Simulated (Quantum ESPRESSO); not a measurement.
**Short convergence ladders for a (001) slab of As (cut from a parent of space group no. 166; 6 atoms in the cell)**

```yaml
crystal:
  lattice:
    - [3.77880, 0.00000, 0.00000]
    - [-1.88940, 3.27254, 0.00000]
    - [0.00000, 0.00000, 22.34792]
  atoms:
    - { symbol: As, position: [0.00000, 0.00000, 0.37048] }
    - { symbol: As, position: [0.66667, 0.33333, 0.31323] }
    - { symbol: As, position: [0.66667, 0.33333, 0.52862] }
    - { symbol: As, position: [0.33333, 0.66667, 0.47138] }
    - { symbol: As, position: [0.33333, 0.66667, 0.68677] }
    - { symbol: As, position: [0.00000, 0.00000, 0.62952] }
```

Base method: PBE, GBRV 1.5 ultrasoft (PBE) pseudopotentials (plane waves; Quantum ESPRESSO).

Base settings: ecutwfc = 40 Ry; ecutrho = 200 Ry; occupations = smearing; smearing = fd; degauss = 0.0073499 Ry; mixing_mode = local-TF; potentials = {As: as_pbe_v1.uspp.F.UPF}; K_POINTS = automatic 5 5 1 0 0 0; conv_thr = 1e-10 Ry; mixing_beta = 0.3.

The count of work is k-points × plane waves × bands × iterations; it is no time. 

**The vacuum**

The mesh stays at the base's, so the ladder's end is converged at best in this setting alone.

Only quantities that move along the ladder and can be compared are tabulated.

```csv
vacuum between outermost atoms (Å),free energy less the last step's (meV/atom),largest difference of a force vector from the last step's (eV/Å),count of work / last
3.0,-37.39,0.141,0.20
4.0,-12.22,0.024,0.34
5.0,-3.45,0.006,0.21
6.0,-0.92,0.004,0.24
7.0,-0.21,0.002,0.27
10.0,0.00,0.001,0.35
14.0,0.00,0.000,0.58
20.0,0.00,0.000,0.64
30.0,0.00,0.000,1.0
```

Smallest vacuum between outermost atoms (Å) that holds the forces within 0.02 eV/Å of the last step, with all finer ones: 5.0, at 0.21 of the last step's count of work; the step before is off by 0.024 eV/Å.

Smallest vacuum between outermost atoms (Å) that holds the free energy within 5 meV/atom of the last step, with all finer ones: 5.0, at 0.21 of the last step's count of work; the step before is off by 12 meV/atom.

**The k-point mesh**

Only quantities that move along the ladder and can be compared are tabulated.

| K_POINTS | free energy less the last step's (meV/atom) | largest difference of a force vector from the last step's (eV/Å) | count of work / last |
|---|---|---|---|
| automatic 2 2 1 0 0 0 | 427.83 | 0.992 | 0.035 |
| automatic 4 4 1 0 0 0 | -19.78 | 0.303 | 0.057 |
| automatic 5 5 1 0 0 0 | -12.59 | 0.197 | 0.075 |
| automatic 7 7 1 0 0 0 | -4.64 | 0.075 | 0.11 |
| automatic 10 10 1 0 0 0 | -0.53 | 0.004 | 0.21 |
| automatic 14 14 1 0 0 0 | -0.08 | 0.006 | 0.38 |
| automatic 19 19 1 0 0 0 | -0.02 | 0.001 | 0.60 |
| automatic 26 26 1 0 0 0 | 0.00 | 0.000 | 1.0 |

Coarsest K_POINTS that holds the free energy within 1 meV/atom of the last step, with all finer ones: automatic 10 10 1 0 0 0, at 0.21 of the last step's count of work; the step before is off by 4.6 meV/atom.

Coarsest K_POINTS that holds the forces within 0.005 eV/Å of the last step, with all finer ones: automatic 19 19 1 0 0 0; the step before is off by 0.006 eV/Å.

**The plane-wave cutoff**

Moved along: ecutrho.

The mesh stays at the base's, so the ladder's end is converged at best in this setting alone.

Only quantities that move along the ladder and can be compared are tabulated.

```csv
ecutwfc,free energy less the last step's (meV/atom),largest difference of a force vector from the last step's (eV/Å),count of work / last
20 Ry,37.53,0.010,0.13
24 Ry,9.27,0.011,0.18
28 Ry,6.19,0.012,0.26
34 Ry,4.95,0.009,0.26
40 Ry,3.31,0.008,0.37
48 Ry,2.58,0.005,0.44
80 Ry,0.00,0.000,1.0
```

Coarsest ecutwfc that holds the free energy within 2 meV/atom: not settled: the last two steps still differ by 2.6 meV/atom, over half the tolerance, so the ladder does not show it.

On the base run: the starting cell has typed, rounded lattice constants, without a prior relaxation at this level. The slab is cut from that crystal, and its faces are unrelaxed. Its lattice was rescaled by up to half a per cent. Spin polarisation is off, though cut faces can carry moments; the slab shows no gap. Without a gap this mesh is coarse (it stands for a supercell whose shortest in-plane vector is 19 Å).
